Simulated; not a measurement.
Consider a periodic stack without vacuum, TiAl (1 0 0) on monoclinic HfO2 (1 0 0) (film strained to the substrate, faces as cut): substrate slab O60Hf24, film Ti32Al24, surface cells [[0, -1], [3, -1]] and [[2, 0], [2, 4]], film strained by -5.3 and -3.9 %, faces O/O and Ti/Ti as cut (like faces can put a slab off its formula). Its start:

```
CELL_PARAMETERS angstrom
      5.35245     0.00000    -0.01020
      5.35245    15.63603     0.13029
      0.39925     0.21658    22.65076
ATOMIC_POSITIONS crystal
  O  0.51339 0.05424 0.06650
  O  0.03791 0.42484 0.05640
  O  0.84118 0.72821 0.07814
  O  0.96497 0.27880 0.02777
  O  0.60447 0.62699 0.03857
  O  0.28034 0.94929 0.03174
  O  0.50542 0.22590 0.03740
  O  0.16601 0.56432 0.04052
  O  0.84894 0.89634 0.02714
  O  0.95254 0.11308 0.06686
  O  0.54615 0.41461 0.05738
  O  0.29998 0.77972 0.06637
  Hf 0.58540 0.14963 0.11107
  Hf 0.23499 0.48565 0.11270
  Hf 0.92839 0.82948 0.10411
  Hf 0.03668 0.17404 0.21201
  Hf 0.69804 0.51020 0.21265
  Hf 0.36660 0.84230 0.21486
  Hf 0.39651 0.31395 0.21029
  Hf 0.05344 0.65115 0.21445
  Hf 0.73245 0.98010 0.21260
  Hf 0.21681 0.01502 0.10917
  Hf 0.88072 0.34335 0.10837
  Hf 0.54555 0.68216 0.12041
  O  0.65229 0.05093 0.28865
  O  0.32251 0.38468 0.28600
  O  0.99109 0.71818 0.29188
  O  0.12160 0.26793 0.25706
  O  0.78500 0.60146 0.26187
  O  0.45272 0.93499 0.26041
  O  0.66837 0.21789 0.25800
  O  0.33542 0.55192 0.25916
  O  0.99991 0.88622 0.26152
  O  0.10835 0.10045 0.28895
  O  0.77470 0.43243 0.28666
  O  0.43387 0.77004 0.29294
  O  0.23503 0.24615 0.14741
  O  0.89711 0.57816 0.15394
  O  0.58570 0.91047 0.15085
  O  0.37486 0.08208 0.17411
  O  0.04501 0.41234 0.17054
  O  0.69317 0.74518 0.18457
  O  0.87851 0.07758 0.17478
  O  0.54946 0.41245 0.17111
  O  0.19719 0.74830 0.17471
  O  0.73427 0.24967 0.15049
  O  0.39363 0.58321 0.15148
  O  0.07883 0.91869 0.15206
  Hf 0.73971 0.14276 0.33442
  Hf 0.40854 0.47612 0.33503
  Hf 0.06983 0.81187 0.34009
  Hf 0.19217 0.16614 0.43119
  Hf 0.86743 0.50313 0.43381
  Hf 0.52244 0.83446 0.44950
  Hf 0.55504 0.30508 0.43762
  Hf 0.22765 0.63975 0.43669
  Hf 0.89690 0.97281 0.43975
  Hf 0.38389 0.00179 0.33759
  Hf 0.04667 0.33791 0.33447
  Hf 0.70834 0.67459 0.33802
  O  0.82379 0.04570 0.52018
  O  0.48092 0.37967 0.50921
  O  0.15431 0.70960 0.51256
  O  0.29995 0.25005 0.48059
  O  0.95469 0.59302 0.48243
  O  0.65779 0.91938 0.48808
  O  0.82585 0.20679 0.48168
  O  0.50633 0.54396 0.48077
  O  0.18134 0.89922 0.49428
  O  0.30582 0.08589 0.50746
  O  0.94883 0.42256 0.50531
  O  0.59763 0.75033 0.51804
  O  0.39614 0.23703 0.37086
  O  0.07071 0.57058 0.37343
  O  0.73618 0.90792 0.37605
  O  0.53786 0.07408 0.39715
  O  0.20457 0.40650 0.39450
  O  0.86232 0.74284 0.39995
  O  0.03936 0.06878 0.39604
  O  0.70760 0.40276 0.39471
  O  0.36789 0.73717 0.40087
  O  0.89266 0.24162 0.37225
  O  0.56308 0.57586 0.37254
  O  0.23595 0.90577 0.38051
  Ti 0.49996 0.16201 0.54214
  Ti 0.98095 0.13547 0.55582
  Ti 0.60835 0.45996 0.54812
  Ti 0.38371 0.70490 0.57818
  Ti 0.18468 0.40634 0.56949
  Ti 0.89969 0.66664 0.55393
  Ti 0.57463 0.98171 0.56829
  Ti 0.09891 0.95791 0.57740
  Al 0.25757 0.08827 0.65595
  Al 0.75108 0.08859 0.65608
  Al 0.59424 0.26881 0.62150
  Al 0.28170 0.55156 0.63053
  Al 0.09383 0.26491 0.61994
  Al 0.78708 0.54959 0.63091
  Al 0.50609 0.83193 0.64054
  Al 0.99810 0.82920 0.63946
  Ti 0.37545 0.21797 0.72457
  Ti 0.87372 0.21819 0.72561
  Ti 0.69602 0.40057 0.67573
  Ti 0.40179 0.68402 0.69805
  Ti 0.19970 0.39865 0.68542
  Ti 0.89904 0.68508 0.68901
  Ti 0.64062 0.94931 0.71392
  Ti 0.14013 0.94914 0.71121
  Al 0.26359 0.07416 0.78209
  Al 0.76492 0.07379 0.78241
  Al 0.49274 0.34852 0.78818
  Al 0.31098 0.53247 0.74758
  Al 0.98457 0.35007 0.78324
  Al 0.80524 0.53232 0.74760
  Al 0.52878 0.80849 0.76794
  Al 0.02594 0.80802 0.76715
  Ti 0.38807 0.20398 0.84375
  Ti 0.88525 0.20586 0.84975
  Ti 0.60664 0.47609 0.85566
  Ti 0.43126 0.65838 0.81659
  Ti 0.10948 0.47947 0.85071
  Ti 0.92468 0.65946 0.81197
  Ti 0.64546 0.93360 0.84618
  Ti 0.14782 0.93280 0.83685
  Al 0.24345 0.06879 0.90672
  Al 0.75162 0.06799 0.90780
  Al 0.51895 0.33294 0.91191
  Al 0.23038 0.60543 0.91217
  Al 0.02384 0.33836 0.89687
  Al 0.74427 0.58954 0.91751
  Al 0.54813 0.78131 0.89308
  Al 0.04039 0.78292 0.89013
  Ti 0.29433 0.21908 0.97219
  Ti 0.84512 0.18826 0.98950
  Ti 0.78932 0.41274 0.98825
  Ti 0.35540 0.71547 0.99205
  Ti 0.22681 0.46365 0.98256
  Ti 0.91174 0.66215 0.00518
  Ti 0.55963 0.98393 0.99419
  Ti 0.12449 0.91213 0.96268
```

The start was prepared with a machine-learned potential, and the result is one local minimum, with the in-plane cell held and forces under 0.04 eV/Å; the film can end far from its bulk form.

Calculation: PBE (plane waves to 420 eV, PAW). Scalar-relativistic, without spin–orbit coupling; the runs are not spin-polarised; PBE gaps are too small against experiment. Its k-point mesh 5×2×1, Fermi–Dirac width 0.05 eV.

Question: Predict the relaxed interface.

Answer: The interface area is 83.7 Å². The period comes out as 22.80 Å and the gaps between the outermost planes at the two interfaces comes out as 0.43 and 0.37 Å. The O–Ti contacts across the interfaces within 1.22 times the sum of covalent radii is 42, mean 2.01 Å and the Hf–Ti contacts across the interfaces within 1.22 times the sum of covalent radii is 37, mean 3.56 Å.
